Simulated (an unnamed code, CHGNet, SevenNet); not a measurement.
## Cs₂O (R-3m, No. 166): properties by level of theory

| level (code) | lattice constant a (Å) | lattice parameter c (Å) |
|---|---|---|
| CHGNet 0.3.0 | 4.273 | 25.673 |
| SevenNet-0 | 4.389 | 17.952 |
| SevenNet-l3i5 | 4.272 | 20.618 |
| LDA (unnamed code) | 4.005 | 19.411 |
| PBE-D3(BJ) (unnamed code) | 4.184 | 20.068 |

Caveats: the cell has another shape than the first-principles one, though the layers and their stacking are the same: the gap between layers comes out much too wide in CHGNet 0.3.0, and the layers are stretched in-plane and closer together in SevenNet-0; the cell moved over 20 % in volume from its start (CHGNet 0.3.0). The unnamed code's density-functional and Hartree–Fock values are scalar-relativistic unless marked +SOC, with PAW data made under PBE.

Computed values are for the static lattice.

The unnamed code is a program for electronic structure.
